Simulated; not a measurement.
The reference is Sb2Te3 in the Bi2Te3 type structure (space group R-3m, No. 166).

```xyz
5
Lattice="2.1430 1.2372 10.3101 -2.1430 1.2372 10.3101 0.0000 -2.4745 10.3101" Properties=species:S:1:pos:R:3 pbc="T T T"
Sb     0.0000     0.0000    12.2871
Sb     0.0000     0.0000    18.6433
Te     0.0000     0.0000     0.0000
Te     0.0000     0.0000     6.6360
Te     0.0000     0.0000    24.2944
```

The other end (x = 1) is Bi₂Te₃ (space group R-3m, No. 166): 35.00 Å³/atom, gap 0.68 eV.

Computed with an electronic-structure code, r2SCAN+rVV10, PAW, cutoff 500 eV, without spin-orbit coupling.

Before the change:

The band gap is 0.27 eV.

One thing is altered: Bi replaces 50.0 % of the Sb, ordered in a cell of 10 atoms (starting symmetry P2_1/m) and fully relaxed.

Starting cell:

```
CELL_PARAMETERS angstrom
     -2.16658     3.75262     0.00000
     -6.49974    -3.75262     0.00000
      2.16658     1.25087    10.42371
ATOMIC_POSITIONS crystal
  Sb 0.00000 0.39725 0.19175
  Bi 0.50000 0.89725 0.19175
  Bi 0.00000 0.60275 0.80825
  Sb 0.50000 0.10275 0.80825
  Te 0.00000 0.00000 0.00000
  Te 0.50000 0.50000 0.00000
  Te 0.00000 0.21455 0.64364
  Te 0.50000 0.71455 0.64364
  Te 0.00000 0.78545 0.35636
  Te 0.50000 0.28545 0.35636
```

Q: Predict the new band gap.

A: The band gap rises by 0.20 eV, from 0.27 eV to 0.47 eV.

Q: What happens to the deviation of the volume from the linear?

A: The deviation of the volume from the linear (Vegard-type) interpolation amounts to +0.3 %.

Each cell is one ordered arrangement of few atoms, which overstates ordering effects compared with a random alloy. With Bi, Sb and Te present, leaving out spin-orbit coupling can change the band edges. No phonon test of stability was made.
